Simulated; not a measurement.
Consider this model of amorphous Hf₂₇O₅₁.

```
Hf9O17
1.0
   10.18265     0.11677    -0.11133
    0.11677     9.67373    -0.13302
   -0.11133    -0.13302    10.12429
Hf O
27 51
Cartesian
  1.96474   1.88536   1.57664
  9.72037   8.40293   3.05487
  8.23974   0.35555   9.64190
  3.83326   5.31976   4.65075
  7.88883   1.72601   6.55052
  9.08162   3.66837  -0.00962
  1.33649   7.99889   9.83769
  1.23118   7.60195   5.90682
  8.69044   1.97702   2.80975
  3.61824   4.72612   0.30709
  1.16608   5.73703   2.21071
  4.20352   2.78654   7.38433
  4.09447   6.63532   7.76412
  6.16980   2.74068   0.75084
  4.56072   9.49566   5.88972
  9.21696   4.66000   4.60225
  7.46633   6.21858   9.64334
  6.86224   8.79004   1.72808
  4.03380   0.27731   9.90423
  6.82787   4.91579   6.88958
  7.60462   8.21546   5.96546
  4.72251   1.89462   3.55345
  1.28629   1.54914   5.09603
  6.48192   5.32926   2.92074
  0.76821   1.81133   8.28527
  9.90162   5.48774   7.78837
  3.46836   8.13123   2.54983
  9.57456   8.29623   5.21895
 10.19367   2.48740   1.32972
  2.05846   3.97384   1.22916
  6.37860   2.93925   7.23936
  0.20001   3.05433   4.17639
  5.80538   5.89601   8.56010
  1.69382   7.67701   3.63787
  0.35288   5.64433   5.89920
  4.17191   1.86822   1.45793
  9.68283   6.16475   3.20888
  8.00217   2.34484   4.69117
  7.52926   8.21184   9.92311
  2.96353   5.30196   8.66812
  8.12697   9.51231   7.46651
  0.46805   3.71384   8.83837
  3.10824   6.75800   5.98283
  8.71759   4.10767   6.56344
  8.03511   4.03826   2.68237
  6.10060   0.75824   9.95135
 10.03124   1.41684   6.42298
  0.88550   7.21726   7.94668
  3.32916   8.18680   8.92161
  4.36953   1.84921   5.55326
  7.20211   5.63625   4.92259
  6.49930   0.30468   5.71638
  4.63595   4.73583   6.53554
  2.61432   1.91043   3.49758
  8.79029   2.12290   8.61189
  4.57216   3.12040   9.37289
  7.00741   6.70833   1.54809
  5.19632   4.53492   1.51941
  0.09593   0.50452   3.70791
  4.70994   6.61924   3.41774
  2.34021   9.42415   5.78910
  5.12883   3.87990   3.94272
  7.65832   8.35722   3.55480
  2.21251   4.95499   3.72475
  5.55015   7.76178   6.49566
  0.13292  -0.07088   9.44844
  2.31536   1.49558   9.62272
  4.93204   8.69954   1.15162
  7.23401   4.34835   0.07965
  8.09786   6.66787   7.42527
  4.45736   9.44195   3.77535
  4.33465   0.73651   7.87482
  6.51084   1.51932   2.53924
  2.45698   9.43572   1.17255
  0.37492   7.58745   1.35727
  2.83696   6.58162   1.15914
  8.60415   0.09516   1.70459
  2.16203   2.52121   6.87942
```

Methods: PBE, scalar-relativistic without spin-orbit coupling; r2SCAN, scalar-relativistic without spin-orbit coupling; HSE06, scalar-relativistic without spin-orbit coupling. Neutral PBE cell, which sets geometry, pressure and energy: sampling: a 2×2×2 Γ-centred mesh; Fermi-Dirac width 0.02 eV; no spin polarisation. The usual formal charges leave 6 electrons over, so the level spacing at the Fermi energy parts defect or band states and needn't be the band gap. Exact exchange is cut at the faces of this 10 Å cell, which leaves hybrid gaps a finite-size error.

Preparation: random packing, a CHGNet melt and quench, and a DFT relaxation. O atoms were pushed apart under 1.9 Å during the dynamics, to hinder bonds among them. The hot cell started wider than the set density and was brought back towards it in steps. It is the lowest in DFT energy of 4 quenches. It is a model cell: composition and starting density were chosen by hand, and all elements were melted together. No dispersion term was used. Its density started from a set value of 9.39 and ended at 9.39 g/cm³. The simulated quench (nominally 73 K/ps over its main leg) is rapid and tends to freeze in more defects than a deposited or slowly cooled glass has. Values belong to this one cell and scatter from quench to quench. The volume was held where the preparation left it and the shape relaxed.

### Question
Give the pressure, the energy against reference phases and the spacing of the highest filled and lowest empty levels.

### Answer

```yaml
Pressure on a 2×2×2 Γ-centred mesh: 0.39 GPa
Largest force and stress component on that mesh (the relaxation ran on the zone centre alone): 0.15 eV/Å and 0.5 GPa
Energy relative to HfO2 (P2_1/c) + hcp Hf (lowest mix at this level among the phases computed, not always the ambient ones): 0.192 eV/atom
Level spacing at the Fermi energy on a 2×2×2 Γ-centred mesh (PBE): 0.51 eV
Level spacing at the Fermi energy at the zone centre (PBE): 0.66 eV
Level spacing at the Fermi energy at the zone centre (r2SCAN): 0.84 eV
Level spacing at the Fermi energy at the zone centre (HSE06): 1.24 eV
Distance between the nearest levels spread over more than a fifth of the atoms or a third of the atoms of their main element (six at least) (PBE, zone centre): 0.66 eV
```

### Question
At PBE and the zone centre, how localised are the states just below and above the Fermi level (participation number: the atoms over which a state spreads)?

### Answer
The highest filled state is spread over 13.4 atoms' worth, largest on Hf26, with weights by element (charge in smoothed Voronoi cells) Hf 0.64, O 0.36. The lowest empty state is spread over 15.5 atoms' worth, largest on Hf11, with weights by element (charge in smoothed Voronoi cells) Hf 0.65, O 0.35.

Neighbours within Hf-Hf 3.34 Å, Hf-O 2.64 Å, O-O 1.58 Å count as bonded. Two cations that share two anions don't count as bonded, nor two that share one unless they lie closer than Hf-Hf 3.25 Å.

A PBE run started with 1 μB on atoms that lack a bond or may hold spare charge lost its moments; other starts weren't tried.
